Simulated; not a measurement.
Start from Mo in the bcc (W type) structure (space group Im-3m, No. 229; a = 3.1611 Å; relaxed with 0.1 eV smearing). Axes: x, y, z lie along the cube axes.

Structures relaxed with plane-wave PAW DFT at the PBE level (unnamed code 420 eV), no spin-orbit coupling.

Base:

Simulated powder pattern, Cu Kα1, λ = 1.54056 Å (kinematic, ideal powder, no thermal factors, no anomalous dispersion; the 10 strongest lines at most, above 2 %, up to 2θ = 90°):

```csv
2θ (°),I/Imax (%),hkl
40.32,100,(110)
58.33,16,(200)
73.29,33,(211)
87.13,11,(220)
```

One thing is altered: biaxial strain −0.83 %, plane normal [111], relaxed out of plane (Cartesian); in-plane vectors clamped, the third vector and the atoms free.

Question: How do the reflections move or split?

Answer: 
Simulated powder pattern, Cu Kα1, λ = 1.54056 Å (kinematic, ideal powder, no thermal factors, no anomalous dispersion; the 10 strongest lines at most, above 2 %, up to 2θ = 90°):

| 2θ (°) | I/Imax (%) | hkl |
|---|---|---|
| 40.20 | 100 | (110) |
| 40.67 | 97 | (1 0 -1) |
| 58.51 | 32 | (200) |
| 72.74 | 17 | (211) |
| 73.69 | 32 | (2 1 -1) |
| 74.01 | 16 | (1 1 -2) |
| 86.83 | 11 | (220) |
| 88.05 | 10 | (2 0 -2) |

The indices refer to the base's conventional cell; one index is shown for lines that coincide. The space group is now R-3m (No. 166).

Stability against distortions was not tested. The final runs are not spin-polarised.
